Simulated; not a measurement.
Fermi-surface figures of metals: Fe (Im-3m) under several functionals (unnamed code without spin-orbit coupling). The PBE cell:

```yaml
crystal:
  lattice:
    - [-1.41582, 1.41582, 1.41582]
    - [1.41582, -1.41582, 1.41582]
    - [1.41582, 1.41582, -1.41582]
  atoms:
    - { symbol: Fe, position: [0.00000, 0.00000, 0.00000] }
```

```
Functional  cell relaxed with  volume (Å³/atom)  density of states at the Fermi level per atom  Drude plasma energy  root-mean-square Fermi velocity  resistivity times mean free path
----------  -----------------  ----------------  ---------------------------------------------  -------------------  -------------------------------  --------------------------------
PBE                       PBE             11.35                                 0.98 states/eV               6.7 eV                     4.5 ×10⁵ m/s                   5.5 ×10⁻¹⁶ Ω·m²
r2SCAN                 PBEsol             10.85                                            ___                  ___                              ___                               ___
```

Question: Given the cheaper levels, estimate the r2SCAN row.

Answer: 
- r2SCAN, density of states at the Fermi level per atom: 0.69 states/eV
- r2SCAN, Drude plasma energy: 6.8 eV
- r2SCAN, root-mean-square Fermi velocity: 5.3 ×10⁵ m/s
- r2SCAN, resistivity times mean free path: 6.6 ×10⁻¹⁶ Ω·m²

For the density of states at the Fermi level per atom, PBE gives 0.98 states/eV and r2SCAN 0.69 states/eV: PBE lies 43 % above.

Metals at this level; values at 300 K, both spins, means over directions. As a rough test of the mesh, the Fermi surface's area from every second k point differs by up to 3 %. The product of resistivity and mean free path takes one path for all states. Spin-orbit coupling is left out.

Ferromagnetic order is imposed in Fe (Im-3m). Both runs started spin-polarised and ended ferromagnetic, with 2.16 μB per cell under PBE and 2.54 μB per cell under r2SCAN.
